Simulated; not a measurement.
**Input and output of a self-consistent single point for Cr₃Cu (Pm-3m, 4 atoms in the cell) (unnamed code)**

Method of the run: LDA (PW92), PAW files made with PBE (plane waves; the unnamed code).

Input as run:

Unnamed-code input:
```yaml
# Cr3Cu
crystal:
  lattice:
    - [3.601920, 0.000000, 0.000000]
    - [0.000000, 3.601920, 0.000000]
    - [0.000000, 0.000000, 3.601920]
  atoms:
    - { symbol: Cr, position: [0.000000, 0.500000, 0.500000] }
    - { symbol: Cr, position: [0.500000, 0.000000, 0.500000] }
    - { symbol: Cr, position: [0.500000, 0.500000, 0.000000] }
    - { symbol: Cu, position: [0.000000, 0.000000, 0.000000] }
kpoints:
  mp_grid:
    grid: [12, 12, 12]
hamiltonian:
  xc: lda
  pseudopotentials:
    paw: { folder: ./paw }
    kind: paw
scf:
  occupations:
    method: gaussian
    width: 0.1
output:
  forces: true
  eigenvalues: true
  stress: true
```

The program printed (abridged):

```
WARN basis.ecutwfc = 420 eV, the default
WARN dft: RAYON_NUM_THREADS=1 ignored (pool sized by the plan → 1); use --threads N
Pseudopotentials: kind: paw
Pseudopotential: Cr, paw, valence charge 14
Pseudopotential: Cu, paw, valence charge 19
Crystal: 4 atoms, lattice volume = 46.731 Å³
Basis set: ecut = 420 eV, 925 PW (Γ)
Bands: 37, of which v1, the nominal top of the filled ones, is band 31 counted from 1 (30 counted from 0)
Symmetry: 48 space group operations
Space group: Pm-3m (ITA 221), of the structure as read, at distance tolerance 3.6e-5 Å
k-points: 84 of 1728
PAW frozen core: Cr, regenerated for the run's functional, and the local potential with it
PAW frozen core: Cu, regenerated for the run's functional, and the local potential with it
Initial density: superposition of atomic densities (chi_scale 0.1, normalization cell, long waves kept (reshape's long-wave potential 0.00 eV rms))
Initial wavefunctions: pseudopotential atomic-orbital guess
Eigensolver: davidson
Functional: x = slater, c = lda
SCF iter   1: F=—  HF=-16534.301020 eV  |F-HF|=—  |Δ(HF+E_count)|=         —  Δρ=5.92e-1  dr2=1.18e2  ethr=3.10e-3  ⟨swp⟩=3.5  Hψ=9142  notcnv=0
all-band conjugate gradients solve this SCF's bands
preconditioner: auto → Kerker (q_TF=auto, 2.852 Å⁻¹)
SCF iter   2: F=—  HF=-16525.397968 eV  |F-HF|=—  |Δ(HF+E_count)|=    8.90e0  Δρ=1.95e-1  dr2=1.65e1  ethr=3.10e-3  ⟨swp⟩=3.5  Hψ=8207  notcnv=0  defer=79
SCF iter   3: F=—  HF=-16524.116532 eV  |F-HF|=—  |Δ(HF+E_count)|=    1.28e0  Δρ=9.98e-2  dr2=4.95e0  ethr=3.10e-3  ⟨swp⟩=3.0  Hψ=5390  notcnv=0  defer=85
SCF iter   4: F=—  HF=-16523.740885 eV  |F-HF|=—  |Δ(HF+E_count)|=   3.76e-1  Δρ=3.27e-2  dr2=7.74e-1  ethr=3.10e-3  ⟨swp⟩=2.0  Hψ=4619  notcnv=0  defer=85
SCF iter   5: F=—  HF=-16523.694162 eV  |F-HF|=—  |Δ(HF+E_count)|=   4.67e-2  Δρ=2.43e-2  dr2=1.66e-1  ethr=1.27e-3  ⟨swp⟩=2.0  Hψ=5071  notcnv=0  defer=92
SCF iter   6: F=—  HF=-16523.668491 eV  |F-HF|=—  |Δ(HF+E_count)|=   2.57e-2  Δρ=6.16e-3  dr2=1.13e-2  ethr=2.72e-4  ⟨swp⟩=2.0  Hψ=4661  notcnv=0  defer=91
SCF iter   7: F=—  HF=-16523.668633 eV  |F-HF|=—  |Δ(HF+E_count)|=   1.41e-4  Δρ=2.85e-3  dr2=3.31e-3  ethr=1.86e-5  ⟨swp⟩=2.1  Hψ=4459  notcnv=0  defer=91
SCF iter   8: F=—  HF=-16523.668321 eV  |F-HF|=—  |Δ(HF+E_count)|=   3.11e-4  Δρ=1.60e-3  dr2=1.10e-3  ethr=5.42e-6  ⟨swp⟩=1.1  Hψ=3358  notcnv=0  defer=91
SCF iter   9: F=—  HF=-16523.668221 eV  |F-HF|=—  |Δ(HF+E_count)|=   9.99e-5  Δρ=7.28e-4  dr2=2.31e-4  ethr=1.80e-6  ⟨swp⟩=1.1  Hψ=3035  notcnv=0  defer=91
SCF iter  10: F=—  HF=-16523.668195 eV  |F-HF|=—  |Δ(HF+E_count)|=   2.63e-5  Δρ=2.82e-5  dr2=2.60e-7  ethr=3.78e-7  ⟨swp⟩=2.0  Hψ=3848  notcnv=0  defer=91
SCF iter  11: F=—  HF=-16523.668190 eV  |F-HF|=—  |Δ(HF+E_count)|=   4.87e-6  Δρ=9.08e-6  dr2=3.52e-8  ethr=1.64e-10  ⟨swp⟩=8.3  Hψ=12038  notcnv=0
SCF iter  12: F=-16523.668190 eV  HF=-16523.668190 eV  |F-HF|=4.32e-9  |Δ(HF+E_count)|=   6.91e-9  Δρ=2.82e-6  dr2=4.22e-9  ethr=5.77e-11  ⟨swp⟩=2.0  Hψ=9140  notcnv=0
SCF 1 converged in 12 iterations: F = -16523.668190 eV  dr2 = 4.22e-9
SCF converged after 12 iterations
Free energy (F): -16523.668190 eV
Harris-Foulkes:  -16523.668190 eV  (|F-HF|=4.32e-9)
Internal energy: -16523.649532 eV  (E = F + TS)
E sigma→0 (E₀):  -16523.658861 eV
Entropy (-TS):   -0.018658 eV (-4.665 meV/atom)
Fermi energy:    18.083121 eV
--- Per-component energies (eV) ---
  E_band       = -811.875856
  E_kinetic    = 1174.519854
  E_local      = -7996.882869  (includes V_loc(G=0)·N_el)
  E_nonlocal   = 1024.010518
  E_hartree    = 3531.568112
  E_xc         = -416.656598
  E_vxc        = -534.134113  (∫ρ·V_xc dr)
  E_paw        = -5231.870673  (= ΣΔE_a)
  E_vpaw       = -1542.530067  (= ΣTr[D̂ρ^β])
  E_aug_tail   = 0.003045  (compensation charges beyond the density's cutoff)
  E_ewald      = -8609.885958
  E_core_change = 1.545037  (= ΣΔE_core)
  E_smearing   = -0.018658  (= −TS)
  E_closure    = -0.000000  (closes the sum)
  Σ components = -16523.668190   (vs F -16523.668190, Δ=0.00e0)
--- Forces (eV/Å), atoms counted from 1 ---
  atom   1  Cr     0.00000000    -0.00000000    -0.00000000
   [... zero for the other atoms too ...]
  max |Σ_I F_I| component: 2.49e-28 eV/Å
--- Stress (GPa, compression-positive) ---
      -16.641128      -0.000000       0.000000
       -0.000000     -16.641128       0.000000
        0.000000       0.000000     -16.641128
  P = ⅓ Tr σ = -16.6411 GPa (-166.411 kbar)
  The stress holds the Pulay correction. Without it, at fixed plane waves, as pw.x and ABINIT print it: P = -16.7165 GPa
--- Band table (eV; the first three rows and the last of 84) ---
  k-point 0: bands = ["-94.3893", "-52.8330", "-52.6413", "-52.6413", "-52.1809", "-52.1809", "-52.1809", "-24.7253", "-24.7253", "-24.7253", "-24.3651", "-24.3651", "-24.3651", "-24.1176", "-24.1176", "-24.1176", "9.8053", "13.1687", "13.1687", [...]
  k-point 1: bands = ["-94.3893", "-52.8304", "-52.6444", "-52.6413", "-52.1809", "-52.1809", "-52.1804", "-24.7194", "-24.7194", "-24.7163", "-24.3670", "-24.3670", "-24.3660", "-24.1288", "-24.1219", "-24.1219", "9.8969", "13.2006", "13.2098", [...]
  k-point 2: bands = ["-94.3893", "-52.8227", "-52.6533", "-52.6412", "-52.1808", "-52.1808", "-52.1793", "-24.7024", "-24.7024", "-24.6900", "-24.3730", "-24.3730", "-24.3684", "-24.1615", "-24.1337", "-24.1337", "10.1673", "13.2816", "13.3242", [...]
  k-point 83: bands = ["-94.3893", "-52.7037", "-52.7037", "-52.7037", "-52.1814", "-52.1814", "-52.1814", "-24.9110", "-24.6932", "-24.6932", "-24.6932", "-24.1632", "-24.1632", "-24.1632", "-24.1161", "-24.1161", "13.0122", "13.3654", "13.3654", [...]
```

The run converged in 12 iterations.

The starting cell comes from a database of computed structures (which also holds hypothetical and non-ambient phases and stackings), without a prior relaxation at this level. Spin polarisation is off. With a pressure of about -17 GPa the cell is away from its equilibrium volume at this level. The unnamed code's pressure includes its estimate of the finite-basis (Pulay) stress.
